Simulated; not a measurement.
Structure of amorphous Ga12Sb12Se36 (periodic cell): The frame is taken from the quench, at a set temperature of 300 K (mean kinetic temperature of the stretch 310 K), run with the CHGNet potential and a short-range wall. The volume is set by the preparation, not predicted. It is a model cell: composition and starting density were chosen by hand, and all elements were melted together. Levels lie close to the Fermi energy in this frame, and no moments were tried. The stretch lasted under a few ps.

```xyz
60
Lattice="12.0830 0.0000 0.0000 0.0000 12.0830 0.0000 0.0000 0.0000 12.0830" Properties=species:S:1:pos:R:3 pbc="T T T"
Ga     8.8595     8.2706     3.7125
Ga     2.5959     2.8178     7.1598
Ga     1.9597     9.6105     6.9606
Ga     9.0914     2.9817     0.5132
Ga     3.4274     2.9611    11.0139
Ga     6.0001     3.7588     1.0308
Ga     6.4177     6.3923     3.4144
Ga     1.0352     9.6129     1.1008
Ga    10.2374    11.1000    11.5581
Ga     3.4072     0.3904     8.9002
Ga     0.4202     2.7597    10.6488
Ga     3.1446     8.2426     2.9559
Sb     6.6439    11.2485     0.7161
Sb     7.4706     1.3236     5.2088
Sb    10.4514     7.3105     6.6030
Sb    10.2463     6.6424    11.8614
Sb     3.2841     7.2951    11.7574
Sb     7.5282     1.7135     9.2143
Sb     6.1097     9.8685     5.6413
Sb    10.1619     4.8338     9.0087
Sb     9.8346     4.4611     4.7898
Sb     5.3468     9.3000     8.9928
Sb     0.2158    11.9972     5.2597
Sb     1.0231     3.4130     3.0978
Se     1.2974     7.1595     1.8353
Se    10.3569     1.4414    11.2562
Se     7.5330    11.6697     7.4406
Se     7.3380     3.2921     7.2181
Se     3.8304     4.5846     0.8493
Se     4.2387     0.9401     6.7391
Se     7.6767     7.1350     5.6011
Se     5.7025     7.3189    10.7199
Se     8.6529    10.4464     4.8402
Se    11.9199     9.4036    11.2004
Se     1.6400     1.9966     0.4157
Se    10.5037     4.2232     2.1355
Se     3.4698     9.9248     0.9327
Se     0.9190     1.6352     8.5171
Se     9.0216     7.2398     9.4721
Se     2.5667    10.2602     9.4725
Se     6.6951     4.1095     3.2434
Se     2.4138     9.9593     4.6386
Se     7.4296     4.2320    11.2103
Se     5.6200    11.6314     3.7084
Se    11.6692     9.6588     6.9953
Se    11.8765    11.2712     2.4226
Se     8.0595    10.7654    10.6529
Se     9.6091    11.1909     1.8493
Se     2.1468     1.2846     4.1026
Se    10.9132     7.0337     3.9529
Se     5.0322     1.1965    10.5852
Se     2.3806     4.3930     5.0497
Se     0.0678     5.3196    10.8814
Se     3.5023     4.0669     8.8948
Se    12.0793     5.2745     7.3218
Se     7.4215     7.8154     1.7605
Se     3.5963     7.9981     7.5571
Se     7.5289     1.4168     1.5294
Se     4.2829     6.7729     4.2468
Se    10.0769     1.7938     5.1537
```

All values below come from PBE-D3(BJ), scalar-relativistic without spin-orbit coupling, PAW (unnamed code default set, large-core Se) (plane waves to 420 eV). Sampling: one k-point at (1/4, 1/4, 1/4); Fermi-Dirac width 0.05 eV; no spin polarisation. One k-point is coarse where levels lie close to the Fermi energy, as here: forces can move by some tenths of an eV/Å on a denser mesh.

### Question
What static pressure (without the ions' kinetic part) does the frame have on this sampling and cutoff?

### Answer
-0.27 GPa

### Question
Which atoms bear the largest forces, and how large is the r.m.s. force component?

### Answer
Se54 (1.86 eV/Å along [0.21, 0.84, 0.50]), Se26 (1.66 eV/Å along [0.44, 0.57, -0.69]), Se57 (1.60 eV/Å along [0.38, -0.89, -0.24]), Sb16 (1.54 eV/Å along [-0.71, 0.53, 0.47]), Se41 (1.43 eV/Å along [0.47, -0.63, 0.61]), Se52 (1.37 eV/Å along [0.11, 0.04, 0.99]), Sb22 (1.34 eV/Å along [-0.91, -0.20, 0.35]), Se40 (1.26 eV/Å along [0.58, 0.80, 0.12]). The r.m.s. component is 0.53 eV/Å.
